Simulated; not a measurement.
This concerns the energy of the reaction as written. Reaction: 3/8 cell B + 5/8 cell C → cell A. Negative: the products are lower in energy.

Cell A: a slab of Al (fcc, Fm-3m) cut along (111), 30 atoms, hexagonal cell of 5.71 Å (28.3 Å²), symmetry P-3m1 within 0.02 Å, 15.8 Å thick under 16 Å of vacuum, in-plane vectors held at the crystal's; planes from bottom to top: N | Al4 × 7 | N; added, foreign or displaced atoms, above the top plane and below the bottom plane: two times N bound to 3 Al at 1.84 Å; spin state with PBE: run without spin, k-point mesh 9×9×1.
```
Al14N
1.0
    5.71499     0.00000     0.00000
    2.85750     4.94933     0.00000
    0.00000     0.00000    31.70983
Al N
28 2
Direct
  0.00449   0.00449   0.27458
  0.16667   0.16667   0.35227
  0.83317   0.33342   0.42586
  0.00000   0.00000   0.50000
  0.16667   0.16667   0.57294
  0.83699   0.33150   0.64672
  0.99551   0.99551   0.72542
  0.00449   0.49102   0.27458
  0.16301   0.66850   0.35328
  0.83333   0.83333   0.42706
  0.00000   0.50000   0.50000
  0.16683   0.66658   0.57414
  0.83333   0.83333   0.64773
  0.99551   0.50898   0.72542
  0.49102   0.00449   0.27458
  0.66850   0.16301   0.35328
  0.33342   0.33342   0.42586
  0.50000   0.00000   0.50000
  0.66658   0.16683   0.57414
  0.33150   0.33150   0.64672
  0.50898   0.99551   0.72542
  0.50000   0.50000   0.28399
  0.66850   0.66850   0.35328
  0.33342   0.83317   0.42586
  0.50000   0.50000   0.50000
  0.66658   0.66658   0.57414
  0.33150   0.83699   0.64672
  0.50000   0.50000   0.71601
  0.16667   0.16667   0.74845
  0.83333   0.83333   0.25155
```

Cell B: a slab of Al (fcc, Fm-3m) cut along (111), 65 atoms, hexagonal cell of 8.57 Å (63.6 Å²), symmetry C2/m within 0.02 Å, 15.7 Å thick under 16 Å of vacuum, in-plane vectors held at the crystal's; planes from bottom to top: N | Al9 × 7 | N; added, foreign or displaced atoms, above the top plane and below the bottom plane: two times N bound to 3 Al at 1.85 Å; spin state with PBE: run without spin, k-point mesh 5×5×1.
```
CELL_PARAMETERS angstrom
      8.57249     0.00000     0.00000
      4.28625     7.42399     0.00000
      0.00000     0.00000    31.70983
ATOMIC_POSITIONS crystal
  Al 0.00549 0.00549 0.27378
  Al 0.11025 0.11025 0.35167
  Al 0.89055 0.22131 0.42619
  Al 0.00000 0.00000 0.50000
  Al 0.11082 0.11082 0.57338
  Al 0.88904 0.22106 0.64706
  Al 0.99451 0.99451 0.72622
  Al 0.00040 0.33381 0.27688
  Al 0.11045 0.44689 0.35213
  Al 0.88969 0.55602 0.42628
  Al 0.99999 0.33340 0.50035
  Al 0.11031 0.44398 0.57372
  Al 0.88955 0.55311 0.64787
  Al 0.99521 0.33990 0.72566
  Al 0.00479 0.66010 0.27434
  Al 0.11096 0.77894 0.35294
  Al 0.88918 0.88918 0.42662
  Al 0.00001 0.66660 0.49965
  Al 0.10945 0.77869 0.57381
  Al 0.88975 0.88975 0.64833
  Al 0.99960 0.66619 0.72312
  Al 0.33381 0.00040 0.27688
  Al 0.44689 0.11045 0.35213
  Al 0.22192 0.22192 0.42565
  Al 0.33340 0.99999 0.50035
  Al 0.44398 0.11031 0.57372
  Al 0.22111 0.22111 0.64689
  Al 0.33990 0.99521 0.72566
  Al 0.33414 0.33414 0.27783
  Al 0.44403 0.44403 0.35442
  Al 0.22144 0.55612 0.42620
  Al 0.33289 0.33289 0.49992
  Al 0.44385 0.44385 0.57332
  Al 0.21874 0.55696 0.64578
  Al 0.33530 0.33530 0.71831
  Al 0.33995 0.66470 0.28156
  Al 0.44304 0.78126 0.35422
  Al 0.22131 0.89055 0.42619
  Al 0.33152 0.66848 0.50000
  Al 0.44388 0.77856 0.57380
  Al 0.22106 0.88904 0.64706
  Al 0.33530 0.66005 0.71844
  Al 0.66010 0.00479 0.27434
  Al 0.77894 0.11096 0.35294
  Al 0.55612 0.22144 0.42620
  Al 0.66660 0.00001 0.49965
  Al 0.77869 0.10945 0.57381
  Al 0.55696 0.21874 0.64578
  Al 0.66619 0.99960 0.72312
  Al 0.66470 0.33995 0.28156
  Al 0.78126 0.44304 0.35422
  Al 0.55615 0.55615 0.42668
  Al 0.66848 0.33152 0.50000
  Al 0.77856 0.44388 0.57380
  Al 0.55597 0.55597 0.64558
  Al 0.66005 0.33530 0.71844
  Al 0.66470 0.66470 0.28169
  Al 0.77889 0.77889 0.35311
  Al 0.55602 0.88969 0.42628
  Al 0.66711 0.66711 0.50008
  Al 0.77808 0.77808 0.57435
  Al 0.55311 0.88955 0.64787
  Al 0.66586 0.66586 0.72217
  N  0.10993 0.10993 0.74802
  N  0.89007 0.89007 0.25198
```

Cell C: a slab of composition Al7N2 built on Al (fcc, Fm-3m) (111), with 5 atoms on that crystal's sites, 9 atoms, hexagonal cell of 2.86 Å (7.1 Å²), symmetry P-3m1 within 0.02 Å, 16.1 Å thick under 16 Å of vacuum, in-plane vectors held at the crystal's; planes from bottom to top: AlN | Al × 5 | AlN, in three parts with no bond between them, 3.1 Å apart at the widest; foreign atoms: two times N bound to 3 Al at 1.67 Å; spin state with PBE: run without spin, k-point mesh 18×18×1.
```xyz
9
Lattice="2.8575 0.0000 0.0000 1.4287 2.4747 0.0000 0.0000 0.0000 31.7098" Properties=species:S:1:pos:R:3 pbc="T T T"
Al     0.0000     0.0000     8.0388
Al     1.4287     0.8249    11.1536
Al     2.8575     1.6498    13.5201
Al     0.0000     0.0000    15.8549
Al     1.4287     0.8249    18.1898
Al     2.8575     1.6498    20.5562
Al     0.0000     0.0000    23.6710
N      1.4287     0.8249    23.9143
N      2.8575     1.6498     7.7956
```

All numbers come from an electronic-structure code, plane waves with PAW, the program's default PAW set, cutoff 420 eV, 500 eV for r2SCAN. The structures are at rest with PBE plus D3(BJ) dispersion, within the held lattices; the energies at all levels listed, plain PBE too, are taken on them. Neutral cells; Fermi-Dirac smearing of at most 0.10 eV in the solids, energies taken to zero width. The lattices are those relaxed with PBE or held as stated, so at other levels the solids can be strained, which adds to the spread. Larger cells are relaxed from a start prepared with the learned potential CHGNet, on a coarser mesh till forces fall under 0.03 eV/Å, which some starts already meet. A dispersion term (D3(BJ), or D4 for r2SCAN) was computed beside these levels and is taken off wherever the name lacks it. Nuclei at rest; no vibrational terms. The structures are the rest points that the relaxations reached, not proven lowest. Values are for these cell sizes. The cells' k-point meshes differ in density, so the last digit is unsettled. Cell A has symmetry P-3m1 within 0.02 Å and got no random move, so less symmetric positions, which may lie lower, weren't tried. Cell B has symmetry C2/m within 0.02 Å and got no random move, so less symmetric positions, which may lie lower, weren't tried. Cell C has symmetry P-3m1 within 0.02 Å and got no random move, so less symmetric positions, which may lie lower, weren't tried.

Levels: PBE, LDA, PBEsol, RPBE, r2SCAN, r2SCAN+D4.

Problem. At which levels does the right-hand side lie lower?

Solution. downhill: PBE (-0.47), LDA (-0.20), PBEsol (-0.45), RPBE (-0.61), r2SCAN (-0.25), r2SCAN+D4 (-0.25) (values in eV; within 0.10 eV of zero counts as too close to call). The levels shown span 0.41 eV, from RPBE (-0.61) to LDA (-0.20).
